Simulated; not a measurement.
**A computed series for MoC: pressure series**

Start from MoC (space group P6_3/mmc, No. 194; a = 2.984 Å, c = 10.633 Å; a cell from a computed database, its experimental status unchecked).

Cell and atoms are relaxed at each pressure.

Calculations: PBEsol, PAW, 420 eV (without spin-orbit coupling).

Candidates:
(a) pressure 3 GPa
(b) pressure 0.3 GPa
(c) pressure 5 GPa

Before the change:

```
Item       Value
---------  -----
c/a ratio  3.563
```

Problem. Order them by c/a ratio, lowest first.

Solution. (b) pressure 0.3 GPa (3.564), (a) pressure 3 GPa (3.573), (c) pressure 5 GPa (3.580)

Load acts through the strain it causes; cell and atoms are relaxed under it. Stability against distortions was not tested. Competing high-pressure phases were not computed. All final runs are without spin polarisation.
